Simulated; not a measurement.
Start of a relaxation of a (6,0) GaN nanotube:

```xyz
24
Lattice="17.5000 0.0000 0.0000 0.0000 17.5000 0.0000 0.0000 0.0000 5.5599" Properties=species:S:1:pos:R:3 pbc="T T T"
Ga    11.8153     8.7500     3.7066
N     11.4046    10.2827     4.6332
N     11.8153     8.7500     1.8533
Ga    10.2827    11.4046     3.7066
N      8.7500    11.8153     4.6332
Ga    11.4046    10.2827     0.9266
N     10.2827    11.4046     1.8533
Ga     7.2173    11.4046     3.7066
N      6.0953    10.2827     4.6332
Ga     8.7500    11.8153     0.9266
N      7.2173    11.4046     1.8533
Ga     5.6847     8.7500     3.7066
N      6.0953     7.2173     4.6332
Ga     6.0953    10.2827     0.9266
N      5.6847     8.7500     1.8533
Ga     7.2173     6.0953     3.7066
N      8.7500     5.6847     4.6332
Ga     6.0953     7.2173     0.9266
N      7.2173     6.0953     1.8533
Ga    10.2827     6.0953     3.7066
N     11.4046     7.2173     4.6332
Ga     8.7500     5.6847     0.9266
N     10.2827     6.0953     1.8533
Ga    11.4046     7.2173     0.9266
```

These are PBE (plane waves to 420 eV, PAW) values and carry that method's errors. Mesh 1×1×6. No spin polarisation. It repeats along c; a and b span vacuum. A hypothetical model, rolled from the flat sheet. Fermi–Dirac width 0.02 eV. Atoms and the period are free.

Question: What does it relax into, and how much energy is released?

Answer: The free energy falls by 1.003 eV a period.

```xyz
24
Lattice="17.5000 0.0000 0.0000 0.0000 17.5000 0.0000 0.0000 0.0000 5.4963" Properties=species:S:1:pos:R:3 pbc="T T T"
Ga    11.8235     8.7500     3.6743
N     11.5646    10.3750     4.5702
N     11.9999     8.7500     1.8220
Ga    10.2868    11.4117     3.6743
N      8.7500    11.9999     4.5702
Ga    11.4117    10.2868     0.9261
N     10.3750    11.5646     1.8220
Ga     7.2132    11.4117     3.6743
N      5.9354    10.3750     4.5702
Ga     8.7500    11.8235     0.9261
N      7.1250    11.5646     1.8220
Ga     5.6765     8.7500     3.6743
N      5.9354     7.1250     4.5702
Ga     6.0883    10.2868     0.9261
N      5.5001     8.7500     1.8220
Ga     7.2132     6.0883     3.6743
N      8.7500     5.5001     4.5702
Ga     6.0883     7.2132     0.9261
N      7.1250     5.9354     1.8220
Ga    10.2868     6.0883     3.6743
N     11.5646     7.1250     4.5702
Ga     8.7500     5.6765     0.9261
N     10.3750     5.9354     1.8220
Ga    11.4117     7.2132     0.9261
```
